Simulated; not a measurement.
```yaml
crystal:
  lattice:
    - [4.06417, 0.00000, 0.00000]
    - [0.00000, 5.74176, 0.00000]
    - [0.00000, 0.00000, 28.24237]
  atoms:
    - { symbol: Ge, position: [0.00000, 0.02171, 0.00635] }
    - { symbol: Ge, position: [0.50000, 0.26878, 0.99603] }
    - { symbol: Ge, position: [0.50000, 0.49227, 0.07208] }
    - { symbol: Ge, position: [0.00000, 0.74350, 0.07393] }
    - { symbol: Ge, position: [0.00000, 0.99765, 0.14549] }
    - { symbol: Ge, position: [0.50000, 0.24823, 0.14503] }
    - { symbol: Ge, position: [0.50000, 0.49631, 0.21749] }
    - { symbol: Ge, position: [0.00000, 0.74676, 0.21749] }
    - { symbol: Ge, position: [0.00000, 0.99765, 0.28949] }
    - { symbol: Ge, position: [0.50000, 0.24823, 0.28995] }
    - { symbol: Ge, position: [0.50000, 0.49227, 0.36290] }
    - { symbol: Ge, position: [0.00000, 0.74350, 0.36105] }
    - { symbol: Ge, position: [0.00000, 0.02171, 0.42864] }
    - { symbol: Ge, position: [0.50000, 0.26878, 0.43895] }
    - { symbol: Be, position: [0.50000, 0.49498, 0.50474] }
    - { symbol: Te, position: [0.00000, 0.74242, 0.50732] }
    - { symbol: Be, position: [0.00000, 0.00185, 0.57681] }
    - { symbol: Te, position: [0.50000, 0.24806, 0.57638] }
    - { symbol: Be, position: [0.50000, 0.49897, 0.64699] }
    - { symbol: Te, position: [0.00000, 0.74698, 0.64702] }
    - { symbol: Be, position: [0.00000, 0.99925, 0.71749] }
    - { symbol: Te, position: [0.50000, 0.24690, 0.71749] }
    - { symbol: Be, position: [0.50000, 0.49897, 0.78800] }
    - { symbol: Te, position: [0.00000, 0.74698, 0.78797] }
    - { symbol: Be, position: [0.00000, 0.00185, 0.85817] }
    - { symbol: Te, position: [0.50000, 0.24806, 0.85860] }
    - { symbol: Be, position: [0.50000, 0.49498, 0.93025] }
    - { symbol: Te, position: [0.00000, 0.74242, 0.92767] }
```

All values below come from PBE (plane waves to 420 eV, PAW). Scalar-relativistic, without spin–orbit coupling; with elements this heavy it can move edges by tenths of an eV. Its k-point mesh 8×6×1, Fermi–Dirac width 0.01 eV.

Problem. This cell holds two materials in layers. Name them, and give its gap.

Solution. A (110) superlattice of 7 layers of Ge and 7 of BeTe (both in the zinc blende type), in-plane lattice that of GaAs; the cell holds Ge14Be7Te7; the substrate's cell, relaxed on its own mesh, departs from cubic by 0.1 %.
```
Property                                                                                           Value
-----------------------------------------------------------------------  -------------------------------
strain of bulk Ge held on this lattice, in plane and along the normal    -0.24 and -0.34 %, then +0.22 %
strain of bulk BeTe held on this lattice, in plane and along the normal  +1.48 and +1.38 %, then -0.61 %
PBE gap of the superlattice over the mesh and listed points off it                               0.30 eV
```
